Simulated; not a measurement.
## Point defect O vacancy (broken-bond start) in beta Ga2O3

Level of theory: PBE, PAW (plane waves to 420 eV). Cell: 120 sites, 1×3×2 repeats of a cell of 20 atoms; final energies on a 2×2×2 shifted mesh. Sites at the start: the O(3) site; a neighbour pushed 0.95 Å away from the vacancy. Energies of charged states are corrected for periodic images (point charge plus alignment at distant sites). Dielectric constants: PBE linear response of the host. Host gap at this level: 2.01 eV. Finite-size and sampling errors can reach tenths of an eV here. PBE underestimates the host's gap, which shifts levels and can delocalise carriers. Spin–orbit coupling is left out. Each state is the lowest found from its start.

Formation energies E_f are given with the Fermi level at the valence-band maximum. Chemical conditions: Ga-rich (Δμ(O) = -3.04 eV; only phases computed here count, gases as isolated molecules at 0 K); O-rich (Δμ(O) = 0.00 eV; only phases computed here count, gases as isolated molecules at 0 K). Reference phases: O: O2 molecule in a box.

Charges with a result: +2, +1, 0. Others weren't obtained, and one of them could lie lower, also by skipping a charge.

| charge | moment (μB) | point group | largest move off a lattice site (Å) | image correction with alignment (eV) | E_f, Ga-rich (eV) | E_f, O-rich (eV) |
|---|---|---|---|---|---|---|
| +2 | not spin-polarised | Cs | 1.00 | 0.36 | -2.39 | 0.65 |
| +1* | 1.0 | Cs | 0.17 | – | – | – |
| 0 | not spin-polarised | Cs | 0.33 | 0.00 | 1.41 | 4.44 |

* At this level the carrier isn't localised at the defect: at charge +1 electrons occupy the conduction band. Such a state is shallow or no state of the defect, and this cell gives it no level.

Point groups are those of the whole cell at tolerances of 0.03 and 0.1 Å ("near" where only the looser one holds); none is given for unsettled states.

Not the lowest form: the same atoms on another site or from another start ended lower, by 0.60 eV at charge 0.

Flagged in the runs: a host whose relaxation on this sampling wasn't shown to rest.
